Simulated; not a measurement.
By hand: energy of one form of MgSe over another

We look at the energy of one form of MgSe over another. The value is E(A) − E(B), in meV per atom.

A: MgSe (rock salt, Fm-3m), 2 atoms in the cell. Conventional cell: a = 5.509 Å, b = 5.509 Å, c = 5.509 Å, α = 90.00°, β = 90.00°, γ = 90.00°.

B: MgSe (wurtzite, P6₃mc), 4 atoms in the cell; this is a cell whose start was taken from, or built on, an entry of a structure database, and that this text hasn't matched to a measured one.
```yaml
crystal:
  lattice:
    - [4.25532, 0.00000, 0.00000]
    - [-2.12766, 3.68521, 0.00000]
    - [0.00000, 0.00000, 6.86567]
  atoms:
    - { symbol: Mg, position: [0.66667, 0.33333, 0.49812] }
    - { symbol: Mg, position: [0.33333, 0.66667, 0.99812] }
    - { symbol: Se, position: [0.66667, 0.33333, 0.87688] }
    - { symbol: Se, position: [0.33333, 0.66667, 0.37688] }
```

Setting: static, neutral cells (PAW) whose structures rest at the PBE level. The program runs with its PAW set soft_1. Other levels take these structures. The lattices are those relaxed with PBE, so at other levels the solids can be strained, which adds to the spread. A D3(BJ) dispersion term was computed beside PBE and is taken off; PBEsol was run without one. Space groups of crystals are read within 0.01 Å.

Total energies of the cells in eV, at zero smearing width. They compare only within one column; the weights balance every element.

| cell | atoms | weight | PBE | PBEsol |
|---|---|---|---|---|
| A: MgSe (rock salt) | 2 | +2 | -7395.37202 | -7338.78525 |
| B: MgSe (wurtzite) | 4 | −1 | -14790.82249 | -14677.39541 |

PBE: 2 × (-7395.37202) − (-14790.82249) = 0.078 eV; dividing by 4 atoms gives 20 meV/atom.

PBEsol: 2 × (-7338.78525) − (-14677.39541) = -0.175 eV; dividing by 4 atoms gives -44 meV/atom.

What follows from the PBE value: Against the thermal energy at 300 K, k_BT = 25.9 meV, the difference of 19.6 meV per atom is 0.76 k_BT. To turn the order at 1000 K, where k_BT = 86.2 meV, the higher one would need 0.23 k_B per atom more entropy.
